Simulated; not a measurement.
Start of a relaxation of beta Ga2O3 strained to zinc-blende BAs (strained as in a stack):

```
CELL_PARAMETERS angstrom
      0.60522     2.93754     0.00000
    -15.26393     3.14483     0.00000
     -3.52708     0.72668     4.73549
ATOMIC_POSITIONS crystal
  Ga 0.00000 0.91010 0.38507
  Ga 0.50000 0.58990 0.61493
  Ga 0.50000 0.84149 0.00284
  Ga 0.00000 0.65851 0.99716
  O  0.00000 0.83651 0.21780
  O  0.50000 0.66349 0.78220
  O  0.00000 0.82630 0.78305
  O  0.50000 0.67370 0.21695
  O  0.00000 0.50397 0.73537
  O  0.50000 0.99603 0.26463
  Ga 0.50000 0.41010 0.38507
  Ga 0.00000 0.08990 0.61493
  Ga 0.00000 0.34149 0.00284
  Ga 0.50000 0.15851 0.99716
  O  0.50000 0.33651 0.21780
  O  0.00000 0.16349 0.78220
  O  0.50000 0.32630 0.78305
  O  0.00000 0.17370 0.21695
  O  0.50000 0.00397 0.73537
  O  0.00000 0.49603 0.26463
```

Method: PBE (plane waves to 420 eV, PAW). No spin–orbit coupling. Its k-point mesh 9×2×6, Fermi–Dirac width 0.01 eV.

Held fixed: cell quantities a, b, gamma; free forces relaxed under 0.02 eV/Å.

Problem. What does it relax into, and how much energy is released?

Solution. The energy falls by 0.116 eV, and the end has space group C2/m, which the start had and the run cannot lower.

```
CELL_PARAMETERS angstrom
      0.60522     2.93754     0.00000
    -15.26193     3.14442    -0.25172
     -3.45170     0.71116     4.65803
ATOMIC_POSITIONS crystal
  Ga 0.00000 0.91218 0.37807
  Ga 0.50000 0.58782 0.62193
  Ga 0.50000 0.84154 0.99937
  Ga 0.00000 0.65846 0.00063
  O  0.00000 0.83739 0.21944
  O  0.50000 0.66261 0.78056
  O  0.00000 0.82588 0.78174
  O  0.50000 0.67412 0.21826
  O  0.00000 0.50187 0.73974
  O  0.50000 0.99813 0.26026
  Ga 0.50000 0.41218 0.37807
  Ga 0.00000 0.08782 0.62193
  Ga 0.00000 0.34154 0.99937
  Ga 0.50000 0.15846 0.00063
  O  0.50000 0.33739 0.21944
  O  0.00000 0.16261 0.78056
  O  0.50000 0.32588 0.78174
  O  0.00000 0.17412 0.21826
  O  0.50000 0.00187 0.73974
  O  0.00000 0.49813 0.26026
```
